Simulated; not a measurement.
```
CELL_PARAMETERS angstrom
      3.86787     0.00000     0.00000
     -1.93394     3.34968     0.00000
      0.00000     0.00000    34.77398
ATOMIC_POSITIONS crystal
  Si 0.00000 0.00000 0.00006
  Si 0.00000 0.00000 0.06862
  Si 0.33333 0.66667 0.09140
  Si 0.33333 0.66667 0.15946
  Si 0.66667 0.33333 0.18214
  Si 0.66667 0.33333 0.25025
  Si 0.00000 0.00000 0.27295
  Si 0.00000 0.00000 0.34106
  Si 0.33333 0.66667 0.36376
  Si 0.33333 0.66667 0.43188
  Si 0.66667 0.33333 0.45458
  Si 0.66667 0.33333 0.52269
  Si 0.00000 0.00000 0.54539
  Si 0.00000 0.00000 0.61351
  Si 0.33333 0.66667 0.63621
  Si 0.33333 0.66667 0.70432
  Si 0.66667 0.33333 0.72702
  Si 0.66667 0.33333 0.79513
  Si 0.00000 0.00000 0.81781
  Si 0.00000 0.00000 0.88588
  Si 0.33333 0.66667 0.90865
  Si 0.33333 0.66667 0.97721
```

Level of theory: PBE (plane waves to 420 eV, PAW). No spin–orbit coupling; PBE gaps are too small against experiment. Its k-point mesh 9×9×2, Fermi–Dirac width 0.01 eV.

**Question.** This stack holds a planar fault. Which, and at what energy?

**Answer.** 1 × intrinsic fault in 3C of Si, layers hccccccccch; about 45 mJ/m² each.
